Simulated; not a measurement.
Rutile FeF₂, treated with rVV10 (PAW).

Settings: plane-wave cutoff 520 eV, 12×12×16 k mesh (along the axes of the cell as run), Fermi–Dirac smearing 0.05 eV, spin-polarised with parallel moments, scalar-relativistic PAW data made under PBE.

Shape and atoms are relaxed at each volume.

Pressure at four volumes; x = ln(V/12.467 Å³). One pressure is withheld.

| V (Å³/atom) | x | P (GPa) |
|---|---|---|
| 11.968 | -0.0408 | 4.55 |
| 12.467 | 0.0000 | 0.00 |
| 12.716 | 0.0198 | -1.95 |
| 12.965 | 0.0392 | ? |

Q: Pass a parabola P(x) through the three rows shown, estimate the bulk modulus and its pressure derivative near zero pressure, and predict the withheld pressure.

A: Slopes between the rows: (0.00 − (4.55))/(0.0000 − (-0.0408)) = -111.52 and (-1.95 − (0.00))/(0.0198 − (0.0000)) = -98.48 GPa. Their difference over the span 0.0606 is c = 13.04/0.0606 = 215.2 GPa, so P(x) = 4.55 + (-111.52)(x − (-0.0408)) + 215.2 (x − (-0.0408))(x − (0.0000)). At the middle row B = −dP/dx = −[-111.52 + 215.2 × 0.0408] = 102.7 GPa, and B′ = dB/dP = 2c/B = 4.2. At x = 0.0392 the parabola gives -3.70 GPa; the run gives -3.69 GPa. The Birch–Murnaghan fit to the energies at all volumes has B0 = 102 GPa and B′ = 4.3.

Note: the magnetic order was assumed, not searched for or taken from measurement; the relaxation could not lower the start's symmetry, so the cell can be a saddle point above a distorted one; without U or exact exchange, gaps and moments of open d shells tend to come out too small; the bulk modulus comes from volumes at which shape and atoms were relaxed.
